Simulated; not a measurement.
Cost and result by functional for the adsorption energy of F on monolayer 1H MoS2, one in a 3x3 cell, started at the site 'bridge S-S (span 3.2 Å)', in the program (plane waves, PAW). Single points on the PBE structure, on one kind of machine; costs are rough ratios of the slab run's core time (references not counted) to the cheapest single point. r2SCAN's cost holds its higher cutoff (500 against 420 eV). Differences are taken against r2SCAN for comparison alone: no measured value is at hand, so the table doesn't rank accuracy. The points keep PBE's geometry, so the relaxation of a polaron and the settling of charge on one site are left out.

Host crystal: monolayer 1H MoS2, with a band gap (PBE, scalar-relativistic without spin-orbit coupling).

Model: 28-atom slab, 2x2x1 mesh, Fermi-Dirac 0.01 eV, dipole correction, 1 atoms held, the rest relaxed; no symmetry held; spin-polarised, ending with about 1.0 μB a cell; orders that need a larger cell were not tried, no spin-orbit, no U, no dispersion correction. At the end it is bonded to S. In PBE it is, or lies within 0.03 eV of, the lowest of the starts that converged. These notes are the PBE run's. r2SCAN: The program's check for a lower electronic state was not made. Adsorption energies are against ½ F2(g). A negative adsorption energy means that the adsorbate is more stable on the surface than in its reference.

```tsv
functional	relative cost	adsorption energy (eV)	less r2SCAN (eV)
RPBE	1	-0.34	0.11
r2SCAN	2	-0.45	0.00
PBE (the relaxed run's value)	–	-0.47	-0.02
```

The values span 0.12 eV, while the single points' costs differ by a factor of roughly 2. Differences are of unrounded values.

The program is a code for electronic structure.
